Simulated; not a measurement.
MgB4 (Pnma, No. 62), treated with rVV10 (plane waves, PAW).

Numerical settings: plane-wave cutoff 520 eV, 8×6×6 k mesh (along the axes of the cell as run), Fermi–Dirac smearing 0.01 eV, scalar-relativistic PAW data made under PBE.

Cell (relaxed at this level):

MgB₄ has the orthorhombic space group Pnma (No. 62), Pearson symbol oP20. Lattice parameters: a = 5.539 Å, b = 4.400 Å, c = 7.348 Å, α = 90.00°, β = 90.00°, γ = 90.00°. Mg on 4c is coordinated by 5 B at 2.355–2.456 Å and 6 B at 2.622–2.741 Å and 2 B at 3.010 Å (no clear gap to further neighbours). B1 on 4c sees 4 B at 1.710–1.820 Å and 1 Mg at 2.355 Å and 2 Mg at 2.622 Å and 2 Mg at 3.010 Å. B2 on 4c is surrounded by 6 B at 1.751–1.828 Å and 2 Mg at 2.741 Å. B3 on 8d is coordinated by 2 B at 1.688–1.710 Å and 3 B at 1.802–1.828 Å and 2 Mg at 2.415–2.456 Å and 1 Mg at 2.717 Å. (Neighbours: up to the widest gap in distance over summed covalent radii, below 1.35, at either atom; cation-cation and far metal-metal contacts left out.)

Question: What does this level give for the bulk modulus, band gap, smallest direct gap on the k points sampled and pressure derivative B′ of the bulk modulus?

Answer: 
- bulk modulus = 156 GPa
- band gap = 0.37 eV (indirect)
- smallest direct gap on the k points sampled = 0.66 eV
- pressure derivative B′ of the bulk modulus = 3.6

Note: the bulk modulus comes from volumes at which shape and atoms were relaxed.

The computed numbers hold no vibrational or temperature effects.

It cost very roughly 30 core-minutes of CPU time.
